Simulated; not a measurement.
**A computed series for MoSi2: pressure series**

Consider MoSi2 (space group I4/mmm, No. 139; a = 3.202 Å, c = 7.819 Å).

Cell and atoms are relaxed at each pressure.

Computed with an electronic-structure code, r2SCAN, PAW, cutoff 500 eV, no spin-orbit coupling.

```csv
pressure (GPa),volume per atom (Å³/atom)
-2,13.484
-1,13.420
0,13.358
0.3,13.340
0.7,?
1.5,13.268
3,13.181
5,13.070
10,12.810
```

Fit the third-order Birch–Murnaghan form P(V) = (3B₀/2)[(V₀/V)^(7/3) − (V₀/V)^(5/3)]·[1 + (3/4)(B₀′ − 4)((V₀/V)^(2/3) − 1)] (squares taken in P) to the rows shown and predict the withheld row.

Least squares on the printed values gives V₀ = 13.358 Å³/atom, B₀ = 218 GPa, B₀′ = 4.2; this predicts 13.316 Å³/atom, and the run gives 13.316 Å³/atom, in agreement.

The mesh was chosen for an insulator and is coarse for the gapless case. Load acts through the strain it causes; cell and atoms are relaxed under it. Whether these cells are dynamically stable was not tested. Competing high-pressure phases were not computed. The final runs are not spin-polarised.
